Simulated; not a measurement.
What tensor shear ε_xy = +0.29 % does to CdS

Consider CdS in the zinc blende structure (space group F-43m, No. 216; a = 5.9267 Å). Axes: x, y, z lie along the cube axes.

Perturbation: a pure shear with ε_xy = ε_yx = 0.0029; the atoms relax in the strained cell.

All numbers come from an electronic-structure code, PBE, PAW, cutoff 420 eV, without spin-orbit coupling. Γ-centred 10×10×10 mesh, Fermi–Dirac width 0.05 eV.

The volume per atom is still 26.02 Å³ and the space group goes from F-43m (No. 216) to Imm2 (No. 44). The shortest interatomic distance hardly moves (2.566 Å against 2.565 Å) and the energy hardly moves. The pressure (mean of the normal stresses, compression positive) remains 0.00 GPa and the band gap decreases by 0.01 eV, from 1.04 eV to 1.03 eV. The gap character stays direct at Γ and the electron mass stays 0.12 mₑ (at Γ). The valence-band top at Γ (three highest levels, from the VBM) goes from 0.00, 0.00, 0.00 eV to 0.00, -0.01, -0.02 eV and the stress (xx, yy, zz, yz, xz, xy; compression positive) comes out as (0.00, 0.00, 0.00, 0.00, 0.00, -0.15) GPa.

Final structure:

```
CELL_PARAMETERS angstrom
      0.00859     2.96333     2.96333
      2.96333     0.00859     2.96333
      2.97192     2.97192     0.00000
ATOMIC_POSITIONS crystal
  Cd 0.00060 0.00060 0.99940
  S  0.24940 0.24940 0.25060
```

Cost of the whole job for the changed cell (relaxation, final SCF and bands): roughly 60 core-seconds.

Masses are band curvatures over ±0.01 Å⁻¹ around the edge. No phonon test of stability was made. Labels are those of the standard path for the cell's own space group.
